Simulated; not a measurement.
The structure below was relaxed with r2SCAN, scalar-relativistic without spin-orbit coupling, at pressure −1 GPa.

Space group P4/mmm (No. 123); a = b = 2.8208 Å, c = 4.0703 Å, α = β = γ = 90.00°

```tsv
atom	site	symmetry	x	y	z
Al	1d	4/mmm	0.5000	0.5000	0.5000
Ti	1a	4/mmm	0.0000	0.0000	0.0000
```

Problem. Write out a cell with all atoms.

Solution. 
```
TiAl
1.0
    2.82078     0.00000     0.00000
    0.00000     2.82078     0.00000
    0.00000     0.00000     4.07027
Al Ti
1 1
Direct
  0.50000   0.50000   0.50000
  0.00000   0.00000   0.00000
```
This is the conventional cell.

Load acts through the strain it causes; cell and atoms are relaxed under it. Whether these cells are dynamically stable was not tested. All final runs are without spin polarisation. The cell was made from TiAl (space group P4/mmm, No. 123) by this change: pressure −1 GPa.
